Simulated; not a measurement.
Li under a change: biaxial strain −2.00 %, plane normal [001], relaxed out of plane

The parent structure is Li in the bcc (W type) structure (space group Im-3m, No. 229; a = 3.435 Å; relaxed with 0.1 eV smearing). Axes: x, y, z lie along the cube axes.

Modification: biaxial strain −2.00 %, plane normal [001], relaxed out of plane (Cartesian); in-plane vectors clamped, the third vector and the atoms free.

The values are results of Kohn–Sham DFT with the PBE functional, run with PAW and 420 eV plane waves, without spin-orbit coupling, not measurements. Γ-centred 27×27×27 mesh, Fermi–Dirac width 0.1 eV.

```csv
quantity,base,changed,shift
volume per atom,20.27 Å³,20.24 Å³,-0.03 Å³
shortest interatomic distance,2.975 Å,2.976 Å,+0.001 Å
energy relative to the base (free energy F),0 meV/atom,+0.1 meV/atom,+0.1 meV/atom
"pressure (mean of the normal stresses, compression positive)",0.0 GPa,0.0 GPa,0.0 GPa
band gap,zero,zero,–
out-of-plane strain,–,+3.99 %,–
ratio −ε⊥/ε∥,–,1.99,–
mean in-plane stress (compression positive),–,0.0 GPa,–
```

Stability against distortions was not tested.
